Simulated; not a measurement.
CaAlO2F (model structure, started from the SrVO2H type, P4/mmm, No. 123, 5 atoms in the cell) was calculated with dielectric-dependent PBEsol hybrid (PAW).

Numerical settings: plane-wave cutoff 460 eV, 6×6×6 k mesh, Fermi–Dirac smearing 0.01 eV, exact-exchange fraction 0.298 as found, scalar-relativistic PAW data made under PBE.

Cell (relaxed with PBEsol):

AlCaFO₂ is modelled in the tetragonal space group P4/mmm (No. 123), Pearson symbol tP5. Conventional cell: a = b = 3.7269 Å, c = 3.6773 Å, α = β = γ = 90.00°. Ca on 1d is coordinated by 8 O at 2.618 Å and 4 F at 2.635 Å (cuboctahedral). Al on 1a sees 2 F at 1.839 Å and 4 O at 1.863 Å (octahedral). O on 2f is surrounded by 2 Al at 1.863 Å and 4 Ca at 2.618 Å (octahedral). F on 1b has 2 Al at 1.839 Å and 4 Ca at 2.635 Å (octahedral). (Neighbours: up to the widest gap in distance over summed covalent radii, below 1.35, at either atom; cation-cation and far metal-metal contacts left out.)

### Question
Estimate the band gap, smallest direct gap on the k points sampled and direct gap at Γ that the calculation returns.

### Answer

band gap: 6.41 eV (on the SCF k mesh) (indirect)
smallest direct gap on the k points sampled: 7.33 eV
direct gap at Γ: 7.50 eV

Note: the relaxation could raise the start's symmetry but not lower it, so the cell can be a saddle point; cell and atoms aren't relaxed at this level (pressure -4.7 GPa).

The computed numbers hold no vibrational or temperature effects.

The result took around 70 core-seconds (rough).

A model structure was made by putting elements into a prototype or built by hand; it is no filed structure, need not be a known phase, and can be a saddle point held by its symmetry.
